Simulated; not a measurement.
Input and output of a self-consistent single point for BaF2 (Fm-3m, 3 atoms in the cell) (unnamed code)

Level of theory: PBE0, default PAW files made with PBE (plane waves; the unnamed code).

This input was run:

Unnamed-code input:
```yaml
crystal:
  lattice:
    - [0.000000, 3.064616, 3.064616]
    - [3.064616, 0.000000, 3.064616]
    - [3.064616, 3.064616, 0.000000]
  atoms:
    - { symbol: Ba, position: [0.000000, 0.000000, 0.000000] }
    - { symbol: F, position: [0.250000, 0.250000, 0.250000] }
    - { symbol: F, position: [0.750000, 0.750000, 0.750000] }
basis:
  ecutwfc: 420.0 eV
kpoints:
  mp_grid: { grid: [5, 5, 5] }
hamiltonian:
  xc: pbe0
  pseudopotentials: { kind: paw }
scf:
  occupations: { method: fixed }
output:
  forces: true
  eigenvalues: true
  stress: true
```

Output, abridged:

```
WARN output.stress: scf.convergence.dr2_threshold = 1e-7 eV (the SCF's general default) is looser than the 3e-10 eV advised for a printed stress (1e-10 eV for …
WARN output.stress: scf.exx.energy_threshold = 1e-6 eV is looser than the 3e-8 eV advised for a stress under a hybrid functional (1e-8 eV for each atom of the …
Pseudopotentials: kind: paw
Pseudopotential: Ba, paw, valence charge 10
Pseudopotential: F, paw, valence charge 7
davidson cushion auto → on  (no smearing: the cushion is to keep the highest requested band from converging to the state above it …
Crystal: 3 atoms, lattice volume = 57.565 Å³
Basis set: ecut = 420 eV, 1139 PW (Γ), exchange–correlation on 60×60×60 points (8 copies of the dense FFT grid, shifted against one another)
Bands: 16, of which v1, the nominal top of the filled ones, is band 12 counted from 1 (11 counted from 0)
Symmetry: 48 space group operations
Space group: Fm-3m (ITA 225), of the structure as read, at distance tolerance 3.9e-5 Å
k-points: 10 of 125
PAW frozen core: Ba, regenerated for the run's functional, and the local potential with it
PAW frozen core: F, regenerated for the run's functional, and the local potential with it
Initial density: superposition of atomic densities (neutral atoms: chi_scale 0, normalization atom), corrected by the library's trained network
Initial wavefunctions: pseudopotential atomic-orbital guess
Eigensolver: davidson
Functional: x = pbe(κ = 0.804, μ = 0.2195149727645171), c = pbe(β = 0.06672455060314922), warm-up for x = 0.75 pbe(κ = 0.804, μ = 0.2195149727645171) + 0.25 exact, c = pbe(β = 0.06672455060314922)
   [... inner SCF lines left out ...]
SCF 1 stopped early in 2 iterations: F = -7572.373971 eV  dr2 = 2.98e-5
Functional: x = 0.75 pbe(κ = 0.804, μ = 0.2195149727645171) + 0.25 exact, c = pbe(β = 0.06672455060314922)
Exchange kernel: α = 0.2500, full range, Wigner–Seitz truncation, v(0) = 12920.8456 eV·Å³, q-mesh 5×5×5, nearest image of the exchange supercell L = 21.67 Å, …
SCF 2 stopped early in 6 iterations: F = -7576.130912 eV  dr2 = 7.65e-7
hybrid outer 1: dexx = +1.065e-2 eV, tail = 1.42e-5 eV
Exchange kernel: α = 0.2500, full range, Wigner–Seitz truncation, v(0) = 12920.8456 eV·Å³, q-mesh 5×5×5, nearest image of the exchange supercell L = 21.67 Å, …
SCF 3 converged in 4 iterations: F = -7576.131060 eV  dr2 = 3.76e-10
hybrid outer 2: dexx = +2.500e-7 eV, tail = 6.30e-9 eV, Δε = 1.37e-3 eV (about 3.31e-5 eV left of the loop's levels)
hybrid SCF converged: 2 outer / 10 inner (+2 warm-up), last move |dexx| = 2.50e-7 eV, tail = 6.30e-9 eV
Stability not checked (fock_operator)
Free energy (F): -7576.131060 eV
Frozen-core exchange: fock
Harris-Foulkes:  -7576.131060 eV  (|F-HF|=1.82e-12)
Internal energy: -7576.131060 eV  (E = F + TS)
E sigma→0 (E₀):  -7576.131060 eV
Fermi energy:    1.494866 eV
--- Per-component energies (eV) ---
  E_band       = -148.361302
  E_kinetic    = 588.761605
  E_local      = -1529.656951  (includes V_loc(G=0)·N_el)
  E_nonlocal   = 200.715951
  E_hartree    = 581.513952
  E_xc         = -255.182178
  E_vxc        = -265.784506  (∫ρ·V_xc dr)
  E_exx        = -82.616455  (= α·E_x^exact, valence–valence)
  E_paw        = -5623.882735  (= ΣΔE_a)
  E_vpaw       = -140.196647  (= ΣTr[D̂ρ^β])
  E_aug_tail   = 0.004083  (compensation charges beyond the density's cutoff)
  E_ewald      = -1455.578474
  E_core_change = -0.209863  (= ΣΔE_core)
  E_smearing   = -0.000000  (= −TS)
  E_closure    = 0.000004  (closes the sum)
  Σ components = -7576.131060   (vs F -7576.131060, Δ=1.82e-12)
--- Forces (eV/Å), atoms counted from 1 ---
  atom   1  Ba    -0.00000000     0.00000000    -0.00000000
   [... zero for the other atoms too ...]
  max |Σ_I F_I| component: 6.94e-18 eV/Å
--- Stress (GPa, compression-positive) ---
        2.320892       0.000000       0.000000
        0.000000       2.320892       0.000000
        0.000000       0.000000       2.320892
  P = ⅓ Tr σ = 2.3209 GPa (23.209 kbar)
  The stress holds the Pulay correction. Without it, at fixed plane waves, as pw.x and ABINIT print it: P = 2.1270 GPa
--- Band table (eV; the first three rows and the last of 10) ---
  k-point 0: bands = ["-22.4143", "-19.1073", "-18.8443", "-6.0126", "-6.0126", "-6.0126", "-0.1863", "-0.1863", "-0.1863", "1.3694", "1.3694", "1.3694", "11.1810", "13.7948", "13.7948", "16.3118"]
  k-point 1: bands = ["-22.2992", "-19.1517", "-18.9773", "-6.1041", "-6.0940", "-6.0940", "-0.0134", "-0.0134", "0.2658", "1.1219", "1.3364", "1.3364", "12.0223", "13.7625", "13.7625", "15.8019"]
  k-point 2: bands = ["-22.0864", "-19.3271", "-19.1159", "-6.2203", "-6.2172", "-6.2172", "0.2267", "0.2267", "0.7780", "1.0166", "1.3246", "1.3246", "13.2924", "13.7765", "13.7765", "14.5567"]
  k-point 9: bands = ["-21.9414", "-19.3458", "-19.3029", "-6.5212", "-6.2833", "-6.0757", "0.1944", "0.8054", "0.8248", "1.1075", "1.1924", "1.3812", "11.9866", "14.3825", "14.4295", "14.8422"]
```

The run converged, with 12 iterations in all over 3 SCF loops.

The starting cell comes from a database of computed structures (which also holds hypothetical and non-ambient phases and stackings), without a prior relaxation at this level. Its lattice was rescaled by a random factor within 2.5 % of one. The unnamed code's pressure includes its estimate of the finite-basis (Pulay) stress.

Cost on one core of a shared machine: roughly 60 s.
